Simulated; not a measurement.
**GaS (1×1) on ZrS2 (1×1), started at parallel, shifted by (2/3,1/3) (ZrS2 octahedral (1T); facing S atop S, which symmetry holds and which is mostly a maximum against sliding; layers strained to one cell)**

Methods: PBE+D3(BJ) (plane waves to 420 eV, PAW); PBE+D3(BJ) with spin-orbit coupling (plane waves to 420 eV, PAW); HSE06 (plane waves to 420 eV, PAW). Geometries and values that name no level are of the first. Values not marked SOC have no spin–orbit coupling; PBE gaps are too small against experiment. Its k-point mesh 9×9×1, Fermi–Dirac width 0.01 eV. HSE06 ran on meshes of its own (9×9×1); its edges and gaps are taken over the mesh and over extra points off it, mostly where PBE has its edges. A dipole correction is on.

The gap between facing atomic planes is 3.50 Å and the step of the vacuum level across the stack (top less bottom) is -0.20 eV. The in-plane strain of GaS against the same sheet relaxed alone comes out as +1.6 % and the interaction energy of the frozen layers is -14.2 meV/Å². The interaction energy without the D3 term at this geometry is +2.6 meV/Å² and the PBE gap over the mesh and listed points off it is 0.96 eV, indirect (lowest direct gap 1.48 eV). The valence and conduction edges under the vacuum level of the lower face comes out as 6.27 and 5.31 eV, the HSE06 gap at the same geometry is 1.66 eV and the PBE+SOC gap at the same geometry is 0.96 eV. The valence and conduction offsets, upper less lower, from the shift of the potential inside the sheets is +0.02 and +1.15 eV and the pair of offsets from the separate layers' vacuum levels comes out as +0.21 and +1.33 eV.

```
CELL_PARAMETERS angstrom
      3.64892     0.00000     0.00000
     -1.82446     3.16006     0.00000
      0.00000     0.00000    28.64000
ATOMIC_POSITIONS crystal
  S  0.66667 0.33333 0.30644
  Zr 0.00000 0.00000 0.35737
  S  0.33333 0.66667 0.40816
  S  0.33333 0.66667 0.53050
  Ga 0.00000 0.00000 0.56758
  Ga 0.00000 0.00000 0.65320
  S  0.33333 0.66667 0.69037
```
